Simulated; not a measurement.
## BCl3 adsorbed on different surfaces

Calculation: PBE-D3(BJ) (plane waves to 420 eV, PAW). Energies are static, against the free molecule and the relaxed surface, one molecule a surface cell, each from one prepared geometry; negative means bound. Cells are small and meshes coarse, so shifts of a tenth of an eV are possible. Spin was allowed only where an open shell was expected (on metallic slabs mostly not); no spin-orbit coupling or Hubbard U.

| surface | adsorption energy (eV) | of which D3 dispersion (eV) |
|---|---|---|
| beta-cristobalite SiO2(111) with single silanols | -0.63 | -0.44 |
| alpha-Al2O3(0001), fully hydroxylated | -0.48 | -0.47 |
| Si(111):F | -0.27 | -0.25 |
| cubic HfO2(111) with two OH and two H | -1.21 | -0.58 |
| beta-cristobalite SiO2(100) with geminal silanols | -0.79 | -0.47 |

**Question.** By what factor does the residence time at 473 K on the strongest binder exceed that on the weakest, for equal prefactors?

**Answer.** Residence times go as exp(-E_ads / kT) with kT = 0.0408 eV, so the ratio is exp((1.21 - 0.27) / 0.0408) = about 10^10.0, for cubic HfO2(111) with two OH and two H over Si(111):F.

The cubic phase is not the stable one at low temperature (that is monoclinic); the slab is cut from it, its cell and bottom layer are held, and the free layers may rumple. The cristobalite slab is an idealised model of a hydroxylated silica surface, not a relaxed bulk phase.
